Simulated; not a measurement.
A set of cells, compared by their band gap.

Cell A: GaP (zinc blende, F-43m), 2 atoms in the cell, k-point mesh 10×10×10 on the run's own vectors.
```xyz
2
Lattice="0.0000 2.7528 2.7528 2.7528 0.0000 2.7528 2.7528 2.7528 0.0000" Properties=species:S:1:pos:R:3 pbc="T T T"
Ga     0.0000     0.0000     0.0000
P      1.3764     1.3764     1.3764
```

Cell B: GaP (wurtzite, P6₃mc), 4 atoms in the cell; this is a structure built by hand that this text hasn't matched to a measured one, k-point mesh 12×12×6 on the run's own vectors.
```yaml
crystal:
  lattice:
    - [3.88139, 0.00000, 0.00000]
    - [-1.94069, 3.36138, 0.00000]
    - [0.00000, 0.00000, 6.39513]
  atoms:
    - { symbol: Ga, position: [0.33333, 0.66667, 0.99995] }
    - { symbol: Ga, position: [0.66667, 0.33333, 0.49995] }
    - { symbol: P, position: [0.33333, 0.66667, 0.37405] }
    - { symbol: P, position: [0.66667, 0.33333, 0.87405] }
```

All numbers come from an electronic-structure code, plane waves with PAW, its PAW set soft_1, cutoff 500 eV. The structures are at rest with PBE; other levels are single points on them. Neutral cells; Fermi-Dirac smearing of at most 0.05 eV in the solids, energies taken to zero width. The lattices are those relaxed with PBE, so at other levels the solids can be strained. Spin-orbit coupling is left out. A dispersion term ran beside these levels; it doesn't touch the electrons. Gaps are highest filled to lowest empty Kohn-Sham level on the run's k-point mesh, states of defects and surfaces included; edges off the mesh make the true gap smaller, and under 0.08 eV counts as none; a gap is called direct where the least direct separation is within 0.02 eV of it.

Task: Give the band gap (eV) at the level r2SCAN, cell by cell.

Result: 
| system | r2SCAN |
|---|---|
| A | 1.90 (indirect) |
| B | 1.65 (direct) |

With r2SCAN the value of A exceeds that of B by 0.25 eV.
